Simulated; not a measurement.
## KNbO3, response to strain

Start from KNbO3 (space group P4mm, No. 99; a = 3.9750 Å, c = 4.1102 Å). Axes: x, y, z lie along a, b, c of the conventional cell.

Strains are applied to the cell and any free atomic positions relax; under biaxial strain the out-of-plane vector relaxes too.

The values are results of DFT with r2SCAN, PAW potentials and a 500 eV plane-wave cutoff, spin-orbit coupling left out, earlier PAW set, not measurements.

Notes on the quantities. pressure: mean of the normal stresses, compression positive; energy relative to the base: free energy F.

| change | band gap | pressure | volume per atom | smallest direct gap | energy relative to the base |
|---|---|---|---|---|---|
| base | 2.01 eV | 0.00 GPa | 12.99 Å³ | 2.91 eV | 0 meV/atom |
| biaxial strain +0.52 %, plane normal [001], relaxed out of plane | [?] | [?] | [?] | [?] | [?] |
| isotropic strain −2.40 % | 2.16 eV | 13.69 GPa | 12.08 Å³ | 3.05 eV | +36 meV/atom |
| uniaxial strain ε_yy = +1.43 % | 1.96 eV | -2.44 GPa | 13.17 Å³ | 2.82 eV | +3.0 meV/atom |

### Question
Fill in the withheld entries from the trend.

### Answer

- biaxial strain +0.52 %, plane normal [001], relaxed out of plane, band gap: 1.97 eV
- biaxial strain +0.52 %, plane normal [001], relaxed out of plane, pressure: -1.29 GPa
- biaxial strain +0.52 %, plane normal [001], relaxed out of plane, volume per atom: 13.05 Å³
- biaxial strain +0.52 %, plane normal [001], relaxed out of plane, smallest direct gap: 2.86 eV
- biaxial strain +0.52 %, plane normal [001], relaxed out of plane, energy relative to the base: +0.8 meV/atom

Stability against distortions was not tested. This is not the structure that KNbO3 has at room temperature and ambient pressure.
